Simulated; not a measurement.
# The (001) surface of orthorhombic GeSe in its 1x1 cell (cut with top plane 2 Se, bottom plane 2 Se), relaxed from an ideal cut (the real face may reconstruct), outermost plane spacing 0.51 Å in the ideal cut (one of several cuts of this face), with 2 Se a cell over the bulk's ratio, from a spin-polarised start (in the relaxation 14 Ge–Se bonds formed; like top atoms buckled by 2.0 Å)

All values below come from PBE with D3(BJ) dispersion (plane waves to 420 eV, PAW).

Axes: a = 3.88, b = 10.97, c = 4.43 Å, with the layers stacked along b, so this face cuts across the layers.

Model: 22-atom slab, Ge10Se12, 11.1 Å thick at the start, 7x3x1 mesh, Fermi-Dirac 0.025 eV, dipole correction, all atoms relaxed; start symmetry kept, larger cells not searched; spin-polarised from one start with parallel moments (other orders not tried), no spin-orbit, no U. The slab shows no gap over 0.04 eV on its mesh. The starting moment vanished.

- work function of the top face: 5.30 eV
- ionisation potential (bulk valence edge below the top vacuum level, lined up by the potential in the slab's middle; rough, as the slab is thin and relaxes strongly): 5.99 eV
- energy released by relaxation (whole slab, both faces): 1.90 eV
- cost: around 3 core-hours (rough)
